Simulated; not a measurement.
A periodic cell of MgS (rock salt) whose third vector is tilted, so that it holds one planar fault; atoms relaxed along the normal.

```yaml
crystal:
  lattice:
    - [3.69817, 0.00000, 0.00000]
    - [0.00000, 3.69817, 0.00000]
    - [2.46545, 0.00000, 15.69000]
  atoms:
    - { symbol: Mg, position: [0.39715, 0.00000, 0.90427] }
    - { symbol: S, position: [0.93989, 0.00000, 0.09016] }
    - { symbol: Mg, position: [0.43618, 0.50000, 0.09573] }
    - { symbol: S, position: [0.89344, 0.50000, 0.90984] }
    - { symbol: Mg, position: [0.83092, 0.00000, 0.25363] }
    - { symbol: S, position: [0.72137, 0.00000, 0.41794] }
    - { symbol: Mg, position: [0.22060, 0.50000, 0.41909] }
    - { symbol: S, position: [0.32937, 0.50000, 0.25595] }
    - { symbol: Mg, position: [0.61273, 0.00000, 0.58091] }
    - { symbol: S, position: [0.50397, 0.00000, 0.74405] }
    - { symbol: Mg, position: [0.00242, 0.50000, 0.74637] }
    - { symbol: S, position: [0.11196, 0.50000, 0.58206] }
```

k-points: Γ-centred 7×7×2 mesh; occupations: Fermi-Dirac, 0.050 eV; spin polarisation not allowed. Spin-orbit coupling is left out.

Question: By how much is the crystal slipped, and what fault energy does PBE run with an electronic-structure code give against the unslipped cell?

Answer: On the {100} plane the upper crystal moved by 8/12 of 1/2<110>, a shift of (2.47, 0.00) Å; the fault energy is 833 mJ/m² at the held height of the stack.
